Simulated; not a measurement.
Unnamed-code run on the (111) slab of ZrN (cut from a parent of space group no. 225; 24 atoms in the cell): self-consistent single point.

Method: LDA (PW92), PAW files made with PBE (plane waves; the unnamed code).

Input:

Unnamed-code input:
```yaml
crystal:
  lattice:
    - [6.424269, 0.000000, 0.000000]
    - [3.212135, 5.563581, 0.000000]
    - [0.000000, 0.000000, 18.622896]
  atoms:
    - { symbol: Zr, position: [0.916667, 0.916667, 0.322184] }
    - { symbol: Zr, position: [0.416667, 0.416667, 0.322184] }
    - { symbol: Zr, position: [0.916667, 0.416667, 0.322184] }
    - { symbol: Zr, position: [0.416667, 0.916667, 0.322184] }
    - { symbol: Zr, position: [0.583333, 0.583333, 0.464433] }
    - { symbol: Zr, position: [0.083333, 0.083333, 0.464433] }
    - { symbol: Zr, position: [0.583333, 0.083333, 0.464433] }
    - { symbol: Zr, position: [0.083333, 0.583333, 0.464433] }
    - { symbol: Zr, position: [0.250000, 0.250000, 0.606689] }
    - { symbol: Zr, position: [0.750000, 0.750000, 0.606689] }
    - { symbol: Zr, position: [0.250000, 0.750000, 0.606689] }
    - { symbol: Zr, position: [0.750000, 0.250000, 0.606689] }
    - { symbol: N, position: [0.750000, 0.750000, 0.393306] }
    - { symbol: N, position: [0.250000, 0.250000, 0.393306] }
    - { symbol: N, position: [0.750000, 0.250000, 0.393306] }
    - { symbol: N, position: [0.250000, 0.750000, 0.393306] }
    - { symbol: N, position: [0.416667, 0.416667, 0.535561] }
    - { symbol: N, position: [0.916667, 0.916667, 0.535561] }
    - { symbol: N, position: [0.416667, 0.916667, 0.535561] }
    - { symbol: N, position: [0.916667, 0.416667, 0.535561] }
    - { symbol: N, position: [0.083333, 0.083333, 0.677816] }
    - { symbol: N, position: [0.583333, 0.583333, 0.677816] }
    - { symbol: N, position: [0.083333, 0.583333, 0.677816] }
    - { symbol: N, position: [0.583333, 0.083333, 0.677816] }
basis:
  ecutwfc: 420.0
kpoints:
  mp_grid:
    grid: [3, 3, 1]
hamiltonian:
  xc: lda
  pseudopotentials:
    paw: { folder: ./paw }
    kind: paw
scf:
  occupations:
    method: fermi_dirac
    width: 0.1
output:
  forces: true
  eigenvalues: true
  stress: true
```

Output (repeated stretches shortened):

```
SCF iter   1: F=—  HF=-53473.145450 eV  |F-HF|=—  |Δ(HF+E_count)|=         —  Δρ=1.07e-1  dr2=2.96e2  ethr=3.10e-3  ⟨swp⟩=8.0  Hψ=1815  notcnv=0  defer=2
all-band conjugate gradients solve this SCF's bands
preconditioner: auto → LDOS
SCF iter   2: F=—  HF=-53493.094989 eV  |F-HF|=—  |Δ(HF+E_count)|=    1.99e1  Δρ=1.75e-1  dr2=1.46e3  ethr=3.10e-3  ⟨swp⟩=10.7  Hψ=1474  notcnv=0  defer=5  recentre
   [... lines left out ...]
SCF iter  11: F=—  HF=-53441.629479 eV  |F-HF|=—  |Δ(HF+E_count)|=   2.86e-5  Δρ=4.83e-5  dr2=1.79e-4  ethr=5.12e-7  ⟨swp⟩=1.3  Hψ=371  notcnv=0  defer=3
SCF iter  12: F=—  HF=-53441.629475 eV  |F-HF|=—  |Δ(HF+E_count)|=   4.21e-6  Δρ=1.09e-5  dr2=1.09e-6  ethr=8.76e-8  ⟨swp⟩=2.0  Hψ=405  notcnv=0  defer=3
SCF iter  13: F=—  HF=-53441.628698 eV  |F-HF|=—  |Δ(HF+E_count)|=   7.77e-4  Δρ=6.08e-6  dr2=2.69e-7  ethr=5.34e-10  ⟨swp⟩=3.3  Hψ=745  notcnv=0  defer=3
SCF iter  14: F=-53441.628698 eV  HF=-53441.628698 eV  |F-HF|=2.04e-8  |Δ(HF+E_count)|=   4.42e-8  Δρ=1.64e-6  dr2=2.64e-8  ethr=4.90e-11  ⟨swp⟩=17.3  Hψ=1893  notcnv=0
SCF 1 converged in 14 iterations: F = -53441.628698 eV  dr2 = 2.64e-8
Free energy (F): -53441.628698 eV
Internal energy: -53441.037960 eV  (E = F + TS)
E sigma→0 (E₀):  -53441.333329 eV
Entropy (-TS):   -0.590739 eV (-24.614 meV/atom)
Fermi energy:    3.690140 eV
--- Forces (eV/Å), atoms counted from 1 ---
  atom   1  Zr    -0.00000000     0.00000000     1.14703256
  atom   2  Zr     0.00000000     0.00000000     1.14703256
  atom   3  Zr    -0.00000000     0.00000000     1.14703256
  atom   4  Zr    -0.00000000     0.00000000     1.14703256
  atom   5  Zr    -0.00000000    -0.00000000    -1.05037241
  atom   6  Zr    -0.00000000    -0.00000000    -1.05037241
  atom   7  Zr     0.00000000    -0.00000000    -1.05037241
  atom   8  Zr     0.00000000    -0.00000000    -1.05037241
   [... lines left out ...]
  atom  24  N      0.00000000    -0.00000000    -5.10825113
--- Stress (GPa, compression-positive) ---
       -3.932246       0.000000      -0.000000
        0.000000      -3.932246      -0.000000
       -0.000000      -0.000000      -7.953298
  P = ⅓ Tr σ = -5.2726 GPa (-52.726 kbar)
  The stress holds the Pulay correction. Without it, at fixed plane waves, as pw.x and ABINIT print it: P = -5.4044 GPa
```

The run converged in 14 iterations. For comparison: a first run was changed to give this one (vacuum of 12 angstrom (first run: 10 Å)), and from it to this one the free energy rises by 1.8 meV/atom and the largest force stays at 6.236 eV/Å.

The starting cell comes from a database of computed structures (which also holds hypothetical and non-ambient phases and stackings), without a prior relaxation at this level. The slab is cut from that crystal, and its faces are unrelaxed. Its lattice was rescaled in the plane by a random factor within 2.5 % of one. Spin polarisation is off, though cut faces can carry moments; the slab shows no gap. The two faces of this cut differ, and no dipole correction was used. Forces in this geometry exceed 1 eV/Å.
